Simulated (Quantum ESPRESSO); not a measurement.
**Relaxation of cell and atoms of SrMg3O4 (P4/mmm, 8 atoms in the cell) at several settings**

```
SrMg3O4
1.0
    3.30150     0.00000     0.00000
    0.00000     3.30150     0.00000
    0.00000     0.00000     8.97961
Sr Mg O
1 3 4
Cartesian
  0.00000   0.00000   0.00000
  1.65075   1.65075   6.53401
  1.65075   1.65075   2.44560
  0.00000   0.00000   4.48980
  0.00000   0.00000   2.46921
  0.00000   0.00000   6.51040
  1.65075   1.65075   0.00000
  1.65075   1.65075   4.48980
```

Base: PBEsol, GBRV 1.5 ultrasoft (PBESOL) pseudopotentials (Quantum ESPRESSO). Its settings: ecutwfc = 40 Ry; ecutrho = 200 Ry; occupations = smearing; smearing = fermi-dirac; degauss = 0.0036749 Ry; potentials = {Sr: sr_pbesol_v1.uspp.F.UPF, Mg: mg_pbesol_v1.4.uspp.F.UPF, O: o_pbesol_v1.2.uspp.F.UPF}; K_POINTS = automatic 8 8 3 1 1 1; conv_thr = 1e-10 Ry; mixing_beta = 0.4. Starting volume 12.23 Å³ per atom.

Each line gives the change from the base single point and the result:

- calculation: scf → vc-relax; tprnfor: true → default; tstress: true → default; vdw_corr: default → grimme-d3; dftd3_version: default → 4; dftd3_threebody: default → false [DFT, PBEsol-D3(BJ), plane waves, GBRV 1.5 ultrasoft (PBESOL) pseudopotentials]: pressure 0.00 GPa; largest force (vector length) 0.006 eV/Å; final cell a = b = 3.2290 Å, c = 8.8027 Å, α = β = γ = 90.00°; final volume per atom 11.47 Å³; relaxation steps 8.
- calculation: scf → vc-relax; tprnfor: true → default; tstress: true → default; press: default → -20 kbar: pressure -2.02 GPa; largest force (vector length) 0.004 eV/Å; final cell a = b = 3.2794 Å, c = 8.9224 Å, α = β = γ = 90.00°; final volume per atom 11.99 Å³; relaxation steps 4; free energy against the base single point -4.7 meV/atom.
- calculation: scf → vc-relax; tprnfor: true → default; tstress: true → default; ecutwfc: 40 Ry → 24 Ry; ecutrho: 200 Ry → 120 Ry: pressure -60.35 GPa; largest force (vector length) 0.112 eV/Å; final cell a = 3.071 Å, b = 3.071 Å, c = 8.382 Å, α = 90.00°, β = 90.00°, γ = 90.00°; final volume per atom 9.88 Å³; relaxation steps 6; free energy against the base single point 1198.3 meV/atom. This cutoff is far too low, so the small cell and the high energy are artefacts of the basis, not properties of the crystal. The relaxation keeps the plane waves of the starting cell, and the last single point rebuilds them for the final cell, which is why a large pressure and force remain.

The starting cell comes from a database of computed structures (which also holds hypothetical and non-ambient phases and stackings), without a prior relaxation at this level.
